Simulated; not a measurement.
The parent structure is KBr in the rock salt structure (space group Fm-3m, No. 225; a = 6.549 Å). Axes: x, y, z lie along the cube axes.

Method: PBEsol/PAW, scalar-relativistic without spin-orbit coupling.

Strains are applied to the cell and any free atomic positions relax; under biaxial strain the out-of-plane vector relaxes too.

One change was made to it. Results:

```csv
quantity,base,after
"pressure (mean of the normal stresses, compression positive)",0.1 kbar,-3.2 kbar
energy relative to the base (free energy F),0 meV/atom,+2.7 meV/atom
"valence-band top at Γ (three highest levels, from the VBM)","0.00, 0.00, 0.00 eV","0.00, -0.11, -0.11 eV"
band gap,4.34 eV,4.20 eV
```

Task: Name the change that was made.
(A) biaxial strain +2.50 %, plane normal [111], relaxed out of plane
(B) biaxial strain −1.25 %, plane normal [111], relaxed out of plane
(C) biaxial strain −0.83 %, plane normal [111], relaxed out of plane
(D) biaxial strain +0.83 %, plane normal [111], relaxed out of plane
(E) biaxial strain +0.42 %, plane normal [111], relaxed out of plane

Result: A, biaxial strain +2.50 %, plane normal [111], relaxed out of plane. For comparison, the band gap in the other runs: biaxial strain +0.83 %, plane normal [111], relaxed out of plane gives 4.29 eV; biaxial strain −1.25 %, plane normal [111], relaxed out of plane gives 4.34 eV; biaxial strain −0.83 %, plane normal [111], relaxed out of plane gives 4.34 eV; biaxial strain +0.42 %, plane normal [111], relaxed out of plane gives 4.32 eV.

No phonon test of stability was made.
